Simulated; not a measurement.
A 96-atom cell of Ge on the Si site in alpha cristobalite, charge −1, off equilibrium (a step of a relaxation). These are PBE, PAW (plane waves to 420 eV) values and carry that method's errors. 2×2×2 shifted k-points, spin-polarised from a moment of 1 μB. The relaxation began from the geometry relaxed at the charge before, with small random moves. Other starts of this defect can end lower.

```
96
Lattice="10.166 0.000 0.000 0.000 10.166 0.000 0.000 0.000 14.198" Properties=species:S:1:pos:R:3 pbc="T T T"
Ge     1.051     4.054     1.792
Si     1.533     1.510    -0.077
Si     3.592     3.553     3.615
Si     4.062     1.010     5.359
O      0.477     1.252     5.835
O      1.219     0.557     1.238
O      1.413     3.071     0.366
O      1.982     3.653     3.218
O      3.018     1.277     6.575
O      3.848     2.049     4.133
O      3.879     4.611     4.814
O      4.526     3.852     2.316
Si     1.061     4.027     8.877
Si     1.487     1.488     7.085
Si     3.602     3.600    10.664
Si     4.072     1.022    12.392
O      0.476     1.199    12.934
O      1.178     0.463     8.313
O      1.331     3.008     7.635
O      2.079     3.757    10.114
O      3.036     1.243    13.621
O      3.805     2.073    11.175
O      3.837     4.605    11.914
O      4.622     3.904     9.434
Si     1.062     9.207     1.760
Si     1.521     6.676     0.015
Si     3.588     8.674     3.541
Si     4.032     6.149     5.326
O      0.488     6.259     5.854
O      1.297     5.766     1.376
O      1.336     8.224     0.488
O      2.083     8.920     2.993
O      3.020     6.415     6.569
O      3.727     7.144     4.077
O      3.886     9.667     4.799
O      4.627     8.924     2.316
Si     1.024     9.110     8.863
Si     1.484     6.562     7.093
Si     3.601     8.647    10.600
Si     4.022     6.143    12.421
O      0.493     6.310    13.020
O      1.246     5.548     8.337
O      1.264     8.082     7.622
O      2.079     8.846    10.077
O      3.027     6.474    13.642
O      3.769     7.130    11.158
O      3.905     9.675    11.818
O      4.620     8.896     9.355
Si     6.040     4.022     1.793
Si     6.578     1.490     0.007
Si     8.592     3.588     3.497
Si     9.113     1.060     5.323
O      5.578     1.171     5.930
O      6.330     0.460     1.232
O      6.335     3.000     0.555
O      7.028     3.745     3.059
O      8.120     1.324     6.590
O      8.767     2.057     4.095
O      8.920     4.633     4.724
O      9.508     3.829     2.216
Si     6.149     4.059     8.883
Si     6.606     1.482     7.148
Si     8.691     3.592    10.656
Si     9.108     1.054    12.426
O      5.583     1.203    12.946
O      6.364     0.470     8.397
O      6.409     3.005     7.673
O      7.165     3.820    10.126
O      8.110     1.367    13.673
O      8.838     2.065    11.178
O      8.986     4.596    11.895
O      9.702     3.846     9.412
Si     6.151     9.099     1.778
Si     6.558     6.547     0.008
Si     8.699     8.691     3.543
Si     9.137     6.119     5.283
O      5.554     6.355     5.843
O      6.244     5.544     1.249
O      6.410     8.081     0.542
O      7.174     8.846     3.009
O      8.108     6.393     6.515
O      8.910     7.166     4.058
O      8.945     9.701     4.791
O      9.708     9.007     2.308
Si     6.155     9.093     8.872
Si     6.596     6.586     7.067
Si     8.660     8.649    10.681
Si     9.129     6.109    12.470
O      5.555     6.307    12.956
O      6.323     5.563     8.303
O      6.461     8.111     7.620
O      7.141     8.785    10.133
O      8.085     6.333    13.688
O      8.868     7.144    11.237
O      8.891     9.692    11.904
O      9.687     8.929     9.451
```

Question: Which atoms (counted from 1) feel the largest forces, and how much energy is released by the end of this relaxation?

Answer: 
| atom | Fx | Fy | Fz | size (eV/Å) |
|---|---|---|---|---|
| O8 | 1.50 | -0.31 | 1.17 | 1.93 |
| Si3 | -1.42 | 0.49 | -0.39 | 1.55 |
| Si26 | -0.19 | -0.56 | 1.32 | 1.45 |
| Si2 | -0.70 | 0.34 | 1.20 | 1.43 |
| O30 | 0.15 | 0.95 | -0.71 | 1.20 |
| Si51 | -0.20 | -0.41 | 0.95 | 1.05 |
Relaxation lowers the energy by 0.85 eV.
